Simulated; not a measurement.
Step 1 of the relaxation of Mn on the Ca site in rock-salt CaO, charge +1: positions (Å) and forces (eV/Å). These are PBE, PAW (plane waves to 420 eV) values and carry that method's errors. 2×2×2 shifted k-points, spin-polarised from a moment of 4 μB. The relaxation began from the geometry relaxed at charge −1, with small random moves.

```
64
Lattice="9.6625 0.0000 0.0000 0.0000 9.6625 0.0000 0.0000 0.0000 9.6625" Properties=species:S:1:pos:R:3:forces:R:3 pbc="T T T"
Mn     0.0013     0.0038    -0.0451    0.1306   -0.0058   -0.0625
Ca    -0.0080     2.3480     2.3599    0.1472    0.6697    0.6429
Ca     2.3853    -0.0298     2.3670    0.5056    0.2549    0.5266
Ca     2.3847     2.3639    -0.0280    0.5307    0.5786    0.2834
O      0.0191    -0.0237     2.4608   -0.0830    0.0920   -1.1770
O     -0.0269     2.4160     0.0110    0.1799   -1.2507   -0.1809
O      2.4355     0.0025    -0.0440   -1.1846   -0.0158    0.2163
O      2.4180     2.4129     2.4140   -0.2070   -0.2316   -0.2182
Ca     0.0049     0.0005     4.8282   -0.0232   -0.0494    0.0336
Ca     0.0377     2.4049     7.2765   -0.3011    0.4257   -0.4931
Ca     2.3645     0.0063     7.2550    0.7315   -0.1251   -0.3850
Ca     2.4086     2.4093     4.8271    0.1340    0.1156   -0.1351
O     -0.0043     0.0003     7.2591    0.0615    0.0446    1.2707
O      0.0061     2.4199     4.8324   -0.0085   -0.2529    0.0732
O      2.4181    -0.0047     4.8317   -0.2251    0.0315    0.0014
O      2.4191     2.4118     7.2504   -0.2378   -0.1371    0.1263
Ca    -0.0008     4.8357     0.0040   -0.0412   -0.0874    0.0702
Ca     0.0351     7.2579     2.3897   -0.2327   -0.3351    0.5776
Ca     2.4079     4.8378     2.4078    0.1407   -0.1908    0.0751
Ca     2.3666     7.2949    -0.0028    0.7904   -0.5267   -0.0592
O      0.0039     4.8301     2.4217    0.0084    0.0138   -0.2852
O      0.0350     7.2615     0.0309   -0.2527    1.1737   -0.1925
O      2.4163     4.8235    -0.0026   -0.2813    0.0423   -0.0246
O      2.4202     7.2439     2.4200   -0.1578    0.1822   -0.2198
Ca    -0.0011     4.8319     4.8334    0.0241    0.0004   -0.0564
Ca     0.0103     7.2604     7.3086   -0.0892   -0.3718   -0.7126
Ca     2.4122     4.8282     7.2583    0.1915    0.1026   -0.1412
Ca     2.4101     7.2548     4.8290    0.1295   -0.1269    0.1072
O      0.0033     4.8421     7.2533    0.0426   -0.0693    0.2619
O      0.0086     7.2495     4.8361    0.0078    0.1931    0.0401
O      2.4162     4.8343     4.8306   -0.0293   -0.0185    0.0269
O      2.4146     7.2475     7.2526   -0.2066    0.1624    0.1714
Ca     4.8374     0.0074     0.0040   -0.1064   -0.0577   -0.0593
Ca     4.8351     2.4068     2.4134   -0.0762    0.1147    0.0531
Ca     7.3112     0.0061     2.3809   -0.6324   -0.0832    0.5304
Ca     7.2617     2.3655    -0.0135   -0.4135    0.6995    0.1030
O      4.8277     0.0044     2.4183    0.0398   -0.0434   -0.2019
O      4.8263     2.4164     0.0042    0.0155   -0.1929   -0.0442
O      7.2047     0.0181    -0.0009    1.2475   -0.0982    0.0504
O      7.2535     2.4145     2.4138    0.1702   -0.2278   -0.1638
Ca     4.8384     0.0063     4.8314    0.0096   -0.0383    0.0368
Ca     4.8407     2.4105     7.2577   -0.0334    0.0742   -0.1517
Ca     7.3034     0.0318     7.2975   -0.6747   -0.2066   -0.6519
Ca     7.2548     2.4122     4.8288   -0.0516    0.1016    0.0284
O      4.8415     0.0083     7.2518   -0.0311    0.0059    0.1656
O      4.8386     2.4209     4.8338   -0.0141   -0.0487    0.0011
O      7.2527     0.0009     4.8441    0.2407    0.0573   -0.0678
O      7.2486     2.4155     7.2535    0.2389   -0.1367    0.1445
Ca     4.8343     4.8330    -0.0032    0.0051    0.0409    0.0521
Ca     4.8361     7.2522     2.4135    0.0382   -0.0745    0.0678
Ca     7.2586     4.8395     2.4094   -0.0918   -0.0517    0.0652
Ca     7.2845     7.3158     0.0196   -0.5332   -0.6811   -0.0852
O      4.8328     4.8353     2.4141    0.0123   -0.0021   -0.0142
O      4.8408     7.2543     0.0063   -0.0205    0.1970    0.0126
O      7.2537     4.8435     0.0025    0.2361   -0.0101   -0.0086
O      7.2513     7.2433     2.4187    0.2116    0.2539   -0.1967
Ca     4.8367     4.8351     4.8284   -0.0196    0.0067    0.0394
Ca     4.8384     7.2604     7.2617    0.0097   -0.0592   -0.1034
Ca     7.2568     4.8351     7.2525   -0.1297    0.0357   -0.0434
Ca     7.2603     7.2636     4.8347   -0.0791   -0.1070    0.0478
O      4.8360     4.8294     7.2510   -0.0210    0.0024    0.0264
O      4.8372     7.2490     4.8392   -0.0178    0.0448   -0.0381
O      7.2529     4.8387     4.8340    0.0248   -0.0402   -0.0044
O      7.2512     7.2435     7.2521    0.2511    0.2369    0.2482
```

The cell's energy here lies 1.78 eV above the relaxed end, reached after 10 steps.
